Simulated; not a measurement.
**The (11-21) surface of hcp Zn in its 1x1 cell, outermost plane spacing 0.64 Å in the ideal cut**

These are PBE (plane waves to 420 eV, PAW) values and carry that method's errors.

Model: 17-atom slab, 10.2 Å thick at the start (thin: gaps and levels are the slab's own), 9x7x1 mesh, Fermi-Dirac 0.1 eV, dipole correction, all atoms relaxed; no symmetry held; no spin, no spin-orbit, no U.

```json
{
  "surface energy (mean of both faces)": "0.92 J/m^2",
  "surface_energy_before_relaxation": "1.05 J/m²",
  "work_function_of_the_top_face": "4.20 eV",
  "energy_released_by_relaxation": "0.38 eV",
  "cost": "about 29 core-minutes (a rough figure)"
}
```
